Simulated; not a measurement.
Defect migration in beta Ga2O3: interstitial H, charge state +1. The step: one H atom jumps by itself; the atom moves 1.73 Å along (0.02, -0.50, -0.12) of the unit cell; the moving atom starts with neighbours O at 0.98 Å and ends with O at 0.98 Å. A PBE band (plane-wave PAW, the Γ point alone, 120 host sites, 72 SCF runs with any check of the saddle's order, static, no finite-size correction) gives a forward barrier of 0.27 eV. The check of the saddle point's order was inconclusive, and it lies on a symmetry element of the cell, where a band can be held. The charge state is imposed; whether it is stable for some Fermi level was not computed. Sites that were not tried may lie lower.

Single points at the band's start and saddle point can refine it. Rough cost of one point, in units of the band's mean SCF on the same machine:

```
Level                                             Cost of one point
------------------------------------------------  -----------------
PBE, a 2×2×2 k-point mesh shifted by half a step            about 8
r2SCAN at 500 eV, the Γ point alone                         about 2
```

Which of these move the barrier by more than 0.1 eV, and how far does each move it?

PBE, a 2×2×2 k-point mesh shifted by half a step: +0.01 eV; r2SCAN at 500 eV, the Γ point alone: +0.12 eV. Each functional is compared with PBE at the same k-points.

The program is an electronic-structure code.
